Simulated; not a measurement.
**Response to strain in AlP**

Start from AlP in the zinc blende structure (space group F-43m, No. 216; a = 5.479 Å). Axes: x, y, z lie along the cube axes.

Strains are applied to the cell and any free atomic positions relax; under biaxial strain the out-of-plane vector relaxes too.

All numbers come from r2SCAN, scalar-relativistic without spin-orbit coupling.

Notes on the quantities. energy relative to the base: free energy F.

```json
[
 {"variant": "base", "band gap": "1.93 eV", "smallest direct gap": "3.91 eV", "energy relative to the base": "0 meV/atom"},
 {"variant": "biaxial strain +1.86 %, plane normal [001], relaxed out of plane", "band gap": "1.72 eV", "smallest direct gap": "3.62 eV", "energy relative to the base": "+5.9 meV/atom"},
 {"variant": "biaxial strain +0.78 %, plane normal [111], relaxed out of plane", "band gap": "1.88 eV", "smallest direct gap": "3.72 eV", "energy relative to the base": "+1.6 meV/atom"},
 {"variant": "uniaxial strain ε_yy = +2.12 %", "band gap": "1.89 eV", "smallest direct gap": "3.68 eV", "energy relative to the base": "+3.9 meV/atom"},
 {"variant": "uniaxial strain ε_zz = +0.81 %", "band gap": "1.91 eV", "smallest direct gap": "3.82 eV", "energy relative to the base": "+0.6 meV/atom"},
 {"variant": "tensor shear ε_xz = −1.01 %", "band gap": "1.81 eV", "smallest direct gap": "3.79 eV", "energy relative to the base": "+1.8 meV/atom"}
]
```

Whether these cells are dynamically stable was not tested.
